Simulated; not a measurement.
Base system: KNbO₃ in the cubic perovskite structure (space group Pm-3m, No. 221; a = 4.027 Å). Axes: x, y, z lie along the cube axes.

Calculations: PBE, PAW, 420 eV (scalar-relativistic without spin-orbit coupling), earlier PAW set.

Base values:

The band gap is 1.53 eV.

Perturbation: biaxial strain +0.66 %, plane normal [001], relaxed out of plane (Cartesian); in-plane vectors clamped, the third vector and the atoms free.

Task: Estimate the effect on the in-plane stress, out-of-plane strain, band gap and energy relative to the base.

Result: The mean in-plane stress (compression positive) is -2.7 GPa; the out-of-plane strain amounts to -0.25 %; the band gap decreases by 0.036 eV to 1.50 eV; the energy grows by 1.5 meV/atom.

No phonon test of stability was made. Many cubic perovskites are stable only at high temperature; tilts and polar distortions were not tested. This is not the structure that KNbO3 has at room temperature and ambient pressure.
